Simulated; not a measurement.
Consider a periodic stack without vacuum, hcp Ti (1 0 0) on germanium (0 0 1), 2 Sb added to 5 surface sites at each interface (film strained to the substrate, faces as cut): substrate slab Ge60, film Ti48Sb4, surface cells [[0, -1], [5, 1]] and [[2, 0], [3, 3]], film strained by -2.0 and +3.2 %, faces Ge/Ge and Ti/Ti as cut (like faces can put a slab off its formula). Its start:

```
Ti12Ge15Sb
1.0
    5.76000     0.00000    -0.07715
    8.64000    14.40000    -0.08159
    1.67559     0.82364    27.52700
Ge Ti Sb
60 48 4
Direct
  0.88006   0.01949   0.01791
  0.17712   0.21540   0.04325
  0.54975   0.30609   0.99728
  0.42016   0.62862   0.05269
  0.85586   0.79334   0.02172
  0.03605   0.13543   0.98194
  0.00051   0.38778   0.01063
  0.46874   0.52925   0.97811
  0.41627   0.78850   0.02275
  0.18507   0.87584   0.93805
  0.38427   0.98858   0.13459
  0.61008   0.18871   0.14047
  0.76620   0.38592   0.14277
  0.95682   0.58332   0.14245
  0.14726   0.80359   0.14770
  0.55345   0.08437   0.08828
  0.70086   0.29011   0.08406
  0.84731   0.49102   0.08834
  0.99339   0.71219   0.10392
  0.19787   0.91201   0.08475
  0.86828   0.99445   0.24573
  0.08763   0.18737   0.24545
  0.26724   0.38446   0.24618
  0.45788   0.58663   0.24556
  0.65192   0.79016   0.24604
  0.00321   0.08964   0.19185
  0.18813   0.28789   0.19069
  0.36314   0.48860   0.19388
  0.55590   0.69219   0.19453
  0.74077   0.90122   0.19689
  0.36043   0.98738   0.34993
  0.58369   0.18423   0.35385
  0.77585   0.37737   0.35088
  0.97298   0.57772   0.34866
  0.15364   0.78317   0.34893
  0.47637   0.09156   0.30043
  0.67592   0.28487   0.29719
  0.85924   0.48498   0.29746
  0.05404   0.68750   0.29678
  0.25414   0.89035   0.29900
  0.85533   0.97921   0.45027
  0.06859   0.18449   0.46046
  0.26156   0.36972   0.46589
  0.50816   0.55661   0.44703
  0.65490   0.77140   0.45035
  0.97966   0.08560   0.40669
  0.17174   0.28319   0.40552
  0.35806   0.46602   0.40163
  0.55805   0.67601   0.39831
  0.75151   0.88123   0.40139
  0.31059   0.98350   0.55132
  0.79240   0.10894   0.55897
  0.46008   0.38991   0.59293
  0.06423   0.50583   0.53828
  0.97981   0.77852   0.53996
  0.48587   0.07842   0.50950
  0.67941   0.26718   0.52307
  0.77355   0.44274   0.51509
  0.07543   0.64297   0.49181
  0.23256   0.86895   0.50353
  0.64325   0.21888   0.63092
  0.18049   0.17699   0.67331
  0.67603   0.50356   0.60714
  0.08731   0.55088   0.62619
  0.61633   0.84362   0.60738
  0.10470   0.87064   0.59803
  0.16044   0.37366   0.66770
  0.68297   0.36861   0.67504
  0.12255   0.70323   0.63587
  0.57855   0.69817   0.66296
  0.08406   0.02823   0.63883
  0.55428   0.04030   0.61344
  0.30409   0.23680   0.74680
  0.78397   0.21651   0.74039
  0.34788   0.55776   0.70761
  0.84058   0.54181   0.71384
  0.34192   0.87162   0.69556
  0.83113   0.88787   0.68607
  0.81561   0.40295   0.75876
  0.32343   0.39957   0.75687
  0.85120   0.71456   0.73018
  0.27155   0.73617   0.74860
  0.72556   0.06573   0.71126
  0.26963   0.03280   0.73051
  0.97398   0.25566   0.82765
  0.45829   0.23566   0.84394
  0.00494   0.57330   0.80631
  0.49279   0.58247   0.80602
  0.07455   0.91715   0.78188
  0.63883   0.88070   0.77877
  0.49051   0.42016   0.84444
  0.02672   0.41149   0.84795
  0.38844   0.75308   0.85580
  0.91728   0.74150   0.83862
  0.51396   0.06393   0.80493
  0.94988   0.08848   0.82408
  0.73766   0.24121   0.91077
  0.26631   0.24147   0.94943
  0.72040   0.57986   0.89862
  0.21630   0.59034   0.89443
  0.85113   0.90737   0.87058
  0.35937   0.93040   0.86388
  0.22689   0.42842   0.93590
  0.76849   0.39207   0.92692
  0.26991   0.71036   0.96034
  0.70807   0.77029   0.93513
  0.29284   0.10726   0.89219
  0.83715   0.05725   0.92346
  0.08765   0.27776   0.59048
  0.56411   0.68372   0.56752
  0.91080   0.60199   0.98542
  0.53432   0.96261   0.95959
```

The start was prepared with a machine-learned potential, and the result is one local minimum, with the in-plane cell held and forces under 0.04 eV/Å; the film can end far from its bulk form.

The numbers are results of PBE (plane waves to 420 eV, PAW), not measurements. Spin–orbit coupling is left out; the runs are not spin-polarised. Its k-point mesh 5×2×1, Fermi–Dirac width 0.05 eV.

Predict the relaxed interface.


| Item | Value |
|---|---|
| period | 28.11 Å |
| gaps between the outermost planes at the two interfaces (negative: the two sides overlap in height) | -0.63 and -2.44 Å |
| Ge–Ti contacts across the interfaces within 1.22 times the sum of covalent radii | 59, mean 2.79 Å |
| Ge–Sb contacts across the interfaces within 1.22 times the sum of covalent radii | 7, mean 2.98 Å |
